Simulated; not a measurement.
Starting structure for a constructed model of the (111) surface of fcc Au, a pseudomorphic layer of V in the host's stacking (bottom of the slab: a bare face, its two planes held).

```yaml
crystal:
  lattice:
    - [2.93959, 0.00000, 0.00000]
    - [-1.46980, 2.54576, 0.00000]
    - [0.00000, 0.00000, 30.50000]
  atoms:
    - { symbol: Au, position: [0.33333, 0.66667, 0.26251] }
    - { symbol: Au, position: [0.66667, 0.33333, 0.34121] }
    - { symbol: Au, position: [0.00000, 0.00000, 0.41990] }
    - { symbol: Au, position: [0.33333, 0.66667, 0.49859] }
    - { symbol: Au, position: [0.66667, 0.33333, 0.57729] }
    - { symbol: Au, position: [0.00000, 0.00000, 0.65598] }
    - { symbol: V, position: [0.33333, 0.66667, 0.73749] }
```

Level of theory: PBE (plane waves to 420 eV, PAW).

Set-up: 7 atoms, 14.5 Å thick at the start; mesh 15x15x1; 0.1 eV smearing; dipole correction on; 2 atoms held, the rest relaxed; start symmetry kept, larger cells not searched; spin-polarised, no spin-orbit, no U. Held atoms (counted from 1): 1, 2.

Question: Which atoms move most when this structure relaxes, how far, and what energy is gained?

Answer: the energy falls by 0.19 eV. The run ends with a moment of 2.0 μB a cell. It is one candidate, not shown to be the stable structure of the face. Moves over a fifth of the largest (Å, atoms counted from 1):

```
atom    Δx    Δy     Δz
----  ----  ----  -----
V7    0.00  0.00  -0.27
Au6   0.00  0.00   0.07
```

Path of the relaxation:

| step | E − E_final (eV) | largest force component (eV/Å) |
|---|---|---|
| 1 | 0.193 | 1.015 |
| 2 | 0.008 | 0.240 |
| 3 | 0.002 | 0.130 |
| 4 | 0.000 | 0.022 |
| 5 | 0.000 | 0.001 |
